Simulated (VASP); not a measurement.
**CaB6: energy against strain**

CaB6 (cab6, Pm-3m, 10.194 Å³/atom and stress up to 0.11 GPa in the relaxed cell, cube axes along x, y and z) under an equal strain ε along x and y, with z held. PBE in VASP (plane waves, PAW), 600 eV, 8×8×8 Γ-centred mesh, Gaussian smearing 0.05 eV; ions are relaxed, or left where forces stay under 0.02 eV/Å, within the symmetry of each cell.

Here s stands for strain and y for E less E0.

```
strain (%)  E less E0 (meV/atom)
----------  --------------------
-3.00                          ?
-1.50                       6.88
-1.00                       3.10
-0.50                       0.82
0.00                        0.00
0.50                        0.58
1.00                        2.51
1.50                        5.74
```

Fit y of the 7 rows that show it with a parabola. Least squares gives y = 0.000 - 0.3457·s + 2.8048·s². Residuals (row less fit): 0.051, -0.050, -0.054, 0.000, 0.052, 0.051, -0.052; standard error 0.063 (degrees of freedom: 4). Twice the quadratic coefficient over the volume, 2 × 2.8048 meV × 10⁴ × 0.1602 / 10.194 Å³, is the elastic constants 2(C11 + C12) = 882 ± 9 GPa (± standard error of the fit, which holds the terms cut off).

Problem. What does the fit predict for y at s = -3.00, and how far is the calculated value from it?

Solution. y = 0.000 - 0.3457 × (-3.0) + 2.8048 × (-3.0)² = 26.280 meV/atom. The calculation gives 27.72 meV/atom, 1.440 meV/atom above the prediction (5.2 % of the range of y in the table). The row lies outside the fitted rows, so this is an extrapolation. From the scatter of the fitted rows alone, a prediction at this place has a standard error of 0.242 meV/atom, so the miss is 6.0 times that.

A polynomial of degree 3 through the 12 other runs of the series gives 27.69 there, so most of the miss is curvature that the fit leaves out. This level leaves no gap over 0.05 eV at strain -3.00, -1.50, -1.00, -0.50, 0.50, 1.00, 1.50 %. Rows are the converged runs of the series near zero and its far end, less any whose ions stayed unrelaxed beside relaxed ones; series whose fitted rows scatter by over a few per cent of the range, as at a crossing or softening among them, aren't shown in this form. Most that stay on the fit to the last digits aren't either.
